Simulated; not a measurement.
For BeF₂ (P3₁21, No. 152), PBE-D3(BJ) (plane waves, PAW) gives:

- equilibrium lattice constant a: 4.734 Å
- c axis length: 5.190 Å

What does Hartree–Fock (plane waves, PAW) give for the same quantities?


- lattice constant a: 4.809 Å (grows by 1.6 %)
- lattice parameter c: 5.264 Å (rises by 1.4 %)

Changes are worked out from the printed values.

Unless a cell is named, each level is at its own relaxed cell (PBE-D3(BJ) 11.19, Hartree–Fock 11.72 Å³/atom).

The program's density-functional and Hartree–Fock values are scalar-relativistic unless marked +SOC, with PAW data made under PBE.
